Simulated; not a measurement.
Report: rocksalt LiF (Fm-3m), biaxial stress in the (001) plane

Cell and atoms are relaxed with PBEsol to each stress (compression positive); bands and masses by PBE, rigid bands (plane waves, PAW, scalar-relativistic). Strains are changes of length against the unloaded cell.

Space group Fm-3m (No. 225); a = b = c = 4.008 Å, α = β = γ = 90.00°

```json
[
 {"atom": "Li", "site": "4a", "symmetry": "m-3m", "x": "0.0000", "y": "0.0000", "z": "0.0000"},
 {"atom": "F", "site": "4b", "symmetry": "m-3m", "x": "0.5000", "y": "0.5000", "z": "0.5000"}
]
```
(The calculation used a cell of 2 atoms; values per cell refer to that cell.)

```
stress (GPa)  strain [001] (%)  strain [100] (%)  gap (eV)  mₑ* [001]  mₑ* [100]  mₕ* [001]  mₕ* [100]
------------  ----------------  ----------------  --------  ---------  ---------  ---------  ---------
-3.60                    -2.13              3.21     8.805       0.90       0.87        4.0        3.8
-2.40                    -1.35              1.97     8.969       0.90       0.89        3.8        3.7
-1.20                    -0.65              0.92     9.106       0.91       0.90        3.6        3.6
0                            0                 0     9.223       0.91       0.91        3.6        3.6
1.20                      0.61             -0.83     9.298       0.91       0.92        3.6        3.6
2.40                      1.19             -1.58     9.364       0.91       0.92        3.6        3.6
3.60                      1.74             -2.26     9.423       0.91       0.93        3.5        3.8
```

[001] is the normal of the loaded plane; [010] strains as [100]. Masses are conductivity masses at 300 K in electron masses.

**Question.** From the two loads next to zero, find the biaxial modulus and the ratio of out-of-plane to in-plane strain.

**Answer.** Between -1.20 and 1.20 GPa the strain along [100] changes by -1.75 % and that along [001] by 1.26 %. The modulus is 2.40/0.0175 = 137 GPa and the ratio of the strains 0.72 (PBEsol, atoms relaxed). For a cubic (001) plane the ratio is 2C₁₂/C₁₁ and the modulus C₁₁ + C₁₂ − 2C₁₂²/C₁₁, which gives C₁₁ ≈ 125 GPa and C₁₂ ≈ 45 GPa.

**Question.** Is the response still linear at the largest tension?

**Answer.** The modulus predicts 2.63 % at -3.60 GPa; the table has 3.21 %, so the crystal is softer there.

**Question.** How fast does the gap move on either side of zero load?

**Answer.** Under tension, (9.106 − 9.223) eV over -1.20 GPa = 98 meV/GPa, or about -13 eV per unit strain; under compression, (9.298 − 9.223) eV over 1.20 GPa = 62 meV/GPa, or about -9.0 eV per unit strain. The two slopes part by 36 meV/GPa; gaps are resolved to about 0.01 eV, which allows 17 meV/GPa, so they differ.

Masses are those of dilute carriers in rigid bands with one relaxation time, without polarons. Third decimals of gaps are kept for the arithmetic. Spin-orbit coupling is left out. Every relaxation keeps the rocksalt phase (space group I4/mmm under this load), so a transition, a distortion that breaks the symmetry or fracture can't show.
